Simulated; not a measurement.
Consider GaSb in the rock salt structure (space group Fm-3m, No. 225; a = 5.712 Å; a hypothetical phase, not in the database extracts checked; relaxed with 0.1 eV smearing). Axes: x, y, z lie along the cube axes.

Method: plane-wave PAW DFT at the PBE-D3(BJ) level (unnamed code 420 eV), spin-orbit coupling left out.

For the base:

- Pressure = 0.0 GPa
- Shortest interatomic distance = 2.856 Å
- Band gap = zero

Now apply this change: uniaxial strain ε_xx = −2.04 %, all other strain components held at zero, atoms relaxed at fixed cell.

Question: What does the calculation give for the pressure after the change?

Answer: The pressure (mean of the normal stresses, compression positive) goes from zero to 1.4 GPa.

Question: Estimate the effect on the energy relative to the base.

Answer: The energy increases by 4.3 meV/atom.

Question: What does the calculation give for the band gap after the change?

Answer: The band gap remains zero.

No phonon test of stability was made. The base started in Pnma and relaxed to Fm-3m at this level. The final runs are not spin-polarised.
